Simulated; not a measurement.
A stack in vacuum: Cu-slab (1×1; four close-packed atomic layers of fcc copper, stacked ABCA) on hBN (1×1; a single sheet), started at antiparallel, no shift (facing atoms over hollows or bridges; layers strained to one cell); heights relaxed from a spacing of 3.1 Å with the sideways registry held by symmetry, so it need not be a minimum against sliding.

Method: PBE+D3(BJ) (plane waves to 420 eV, PAW). Spin–orbit coupling is left out. Its k-point mesh 21×21×1, Fermi–Dirac width 0.05 eV. A dipole correction is on.

Task: Predict its spacing, binding and band alignment.

Result: The gap between facing atomic planes comes out as 3.26 Å and the step of the vacuum level across the stack (top less bottom) is +0.75 eV. The in-plane strain of Cu-slab against the same thin slab relaxed alone comes out as +0.8 %. The interaction energy of the frozen layers is -30.1 meV/Å². The interaction energy without the D3 term at this geometry is +5.2 meV/Å² and the work functions of the lower and upper faces comes out as 4.13 and 4.88 eV. The electron and hole barriers of hBN, by shifting the isolated sheet's edges rigidly with the potential inside it is 2.90 and 1.77 eV. The work function of the free Cu-slab face is 4.88 eV and the electron barrier by the Schottky–Mott rule, from the layers frozen as in the stack is 3.77 eV.
